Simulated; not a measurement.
Take CsPbCl$_{3}$ in the cubic perovskite structure (space group Pm-3m, No. 221; a = 5.736 Å) as the base. Axes: x, y, z lie along the cube axes.

Computed with DFT with PBE, PAW potentials and a 420 eV plane-wave cutoff, no SOC, earlier PAW set.

Strains are applied to the cell and any free atomic positions relax.

One change was made to it. Results:

```tsv
quantity	base	after
energy relative to the base (free energy F)	0 meV/atom	+0.4 meV/atom
shortest interatomic distance	2.868 Å	2.868 Å
band gap	2.22 eV	2.17 eV
```

Which change produced these results?
(A) tensor shear ε_xz = −1.32 %
(B) isotropic strain +0.93 %
(C) strain tensor (xx, yy, zz, yz, xz, xy) = (−0.61, +0.45, −0.50, −1.66, +0.24, −0.91) %

A, tensor shear ε_xz = −1.32 %. For comparison, the band gap in the other runs: isotropic strain +0.93 % gives 2.31 eV; strain tensor (xx, yy, zz, yz, xz, xy) = (−0.61, +0.45, −0.50, −1.66, +0.24, −0.91) % gives 2.11 eV.

With Pb present, leaving out spin-orbit coupling can change the band edges. Whether these cells are dynamically stable was not tested. Many cubic perovskites are stable only at high temperature; tilts and polar distortions were not tested. This is not the structure that CsPbCl3 has at room temperature and ambient pressure.
